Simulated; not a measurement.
```xyz
6
Lattice="3.1148 0.0000 0.0227 -1.5574 2.6975 -0.0114 0.0859 0.0000 11.7731" Properties=species:S:1:pos:R:3 pbc="T T T"
W      0.0215     1.7953     2.9433
W      1.6219     0.9022     8.8412
S      0.0741     1.8013     7.2578
S      1.5886     0.8962     1.3827
S      1.5692     0.8962     4.5266
S      0.0548     1.8013    10.4018
```

No spin polarisation.

Calculations: plane-wave PAW DFT at the PBEsol-D3(BJ) level (unnamed code 420 eV), spin-orbit coupling left out. k-mesh 12×12×3 (Γ-centred); smearing 0.05 eV (Fermi–Dirac).

Predict the valence-band top at Γ and pressure.


* **Valence-band top at Γ (three highest levels, from the VBM)**: 0.00, -1.26, -1.60 eV
* **Pressure (mean of the normal stresses, compression positive)**: 0.2 kbar

With W present, leaving out spin-orbit coupling can change the band edges. The levels and masses belong to the bands next to the band gap. The cells carry an imposed strain or load. Stability against distortions was not tested. The cell was made from WS$_{2}$ in the 2H-MoS2 type structure (space group P6_3/mmc, No. 194; layered, stacked along the Cartesian z axis) by this change: tensor shear ε_xz = +0.73 %.
